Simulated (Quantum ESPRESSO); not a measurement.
## Several settings converged on WS2 (P3m1, 6 atoms in the cell)

```xyz
6
Lattice="1.5703 -2.7198 0.0000 1.5703 2.7198 0.0000 0.0000 0.0000 12.2830" Properties=species:S:1:pos:R:3 pbc="T T T"
W      1.5703     0.9066     3.1208
W      1.5703    -0.9066     9.2123
S      1.5703     0.9066    10.7845
S      1.5703    -0.9066     4.6430
S      1.5703    -0.9066     1.4985
S      1.5703     0.9066     7.6401
```

Base method: PBE, SSSP 1.1.2 efficiency (PBE) pseudopotentials (plane waves; Quantum ESPRESSO).

Base settings: ecutwfc = 40 Ry; ecutrho = 320 Ry; occupations = smearing; smearing = fd; degauss = 0.0036749 Ry; potentials = {W: W_pbe_v1.2.uspp.F.UPF, S: s_pbe_v1.4.uspp.F.UPF}; K_POINTS = automatic 4 4 1 0 0 0; conv_thr = 1e-10 Ry; mixing_beta = 0.5.

The count of work is k-points × plane waves × bands × iterations; it is no time. Core times come from one kind of shared machine, to one figure; runs under 30 s give none.

**Shifted k-point meshes**

Only quantities that move along the ladder and can be compared are tabulated.

| K_POINTS | free energy less the last step's (meV/atom) | pressure (GPa) | largest difference of a force vector from the last step's (eV/Å) | count of work / last | core time / last (rough) |
|---|---|---|---|---|---|
| automatic 2 2 1 1 1 1 | -140.79 | 3.18 | 0.258 | 0.0068 | 0.08 |
| automatic 4 4 1 1 1 1 | 0.84 | 4.97 | 0.050 | 0.021 | 0.09 |
| automatic 5 5 2 1 1 1 | -0.10 | 4.96 | 0.000 | 0.055 | 0.1 |
| automatic 7 7 2 1 1 1 | 0.05 | 4.97 | 0.001 | 0.10 | 0.10 |
| automatic 9 9 2 1 1 1 | -0.08 | 4.96 | 0.000 | 0.17 | 0.2 |
| automatic 11 11 3 1 1 1 | -0.02 | 4.96 | 0.000 | 0.37 | 0.3 |
| automatic 16 16 4 1 1 1 | 0.00 | 4.96 | 0.000 | 1.0 | 1 |

Coarsest K_POINTS that holds the forces within 0.02 eV/Å of the last step, with all finer ones: automatic 5 5 2 1 1 1, at 0.055 of the last step's count of work and about 0.1 of the last step's time; the step before is off by 0.050 eV/Å.

Coarsest K_POINTS that holds the pressure within 0.5 GPa of the last step, with all finer ones: automatic 4 4 1 1 1 1, at 0.021 of the last step's count of work and about 0.09 of the last step's time; the step before is off by 1.8 GPa.

Coarsest K_POINTS that holds the free energy within 0.5 meV/atom of the last step, with all finer ones: automatic 5 5 2 1 1 1, at 0.055 of the last step's count of work and about 0.1 of the last step's time; the step before is off by 0.84 meV/atom.

**The SCF threshold**

The mesh stays at the base's, so the ladder's end is converged at best in this setting alone.

Only quantities that move along the ladder and can be compared are tabulated.

| conv_thr | free energy less the last step's (meV/atom) | largest difference of a force vector from the last step's (eV/Å) | count of work / last | core time / last (rough) |
|---|---|---|---|---|
| 0.0073 Ry | 6.07 | 0.700 | 0.25 | 0.5 |
| 0.00073 Ry | 0.23 | 0.221 | 0.30 | – |
| 7.3e-05 Ry | 0.07 | 0.085 | 0.35 | 0.6 |
| 7.3e-07 Ry | 0.00 | 0.001 | 0.55 | 0.5 |
| 7.3e-09 Ry | 0.00 | 0.000 | 0.60 | 0.6 |
| 1e-10 Ry | 0.00 | 0.000 | 0.75 | 0.8 |
| 7.3e-12 Ry | 0.00 | 0.000 | 0.85 | 0.5 |
| 7.3e-14 Ry | 0.00 | 0.000 | 1.0 | 1 |

Coarsest conv_thr that holds the forces within 0.01 eV/Å of the last step, with all finer ones: 7.3e-07 Ry; the step before is off by 0.085 eV/Å.

Coarsest conv_thr that holds the free energy within 5 meV/atom of the last step, with all finer ones: 0.00073 Ry, at 0.30 of the last step's count of work; the step before is off by 6.1 meV/atom.

On the base run: the starting cell has typed, rounded lattice constants, without a prior relaxation at this level. Its lattice was rescaled by up to half a per cent. One atom was moved a little off its site on purpose. Spin polarisation is off. In the base run, with a pressure of about 5 GPa the cell is away from its equilibrium volume at this level. In the base run, forces exceed 1 eV/Å.
